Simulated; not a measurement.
Consider NbN in the rock salt structure (space group Fm-3m, No. 225; a = 4.422 Å; relaxed with 0.1 eV smearing).

The values are results of Kohn–Sham DFT with the PBE functional, run with PAW and 420 eV plane waves, without spin-orbit coupling, not measurements.

Base values:

The pressure comes out as 0.0 GPa.

Modification: an isotropic linear strain of −1.90 %, atoms relaxed at fixed cell.

Predict the new energy relative to the base and pressure.

The energy grows by 36 meV/atom; the pressure goes from zero to 20.0 GPa.

Each relaxation kept the symmetry of its starting cell; stability was not tested.
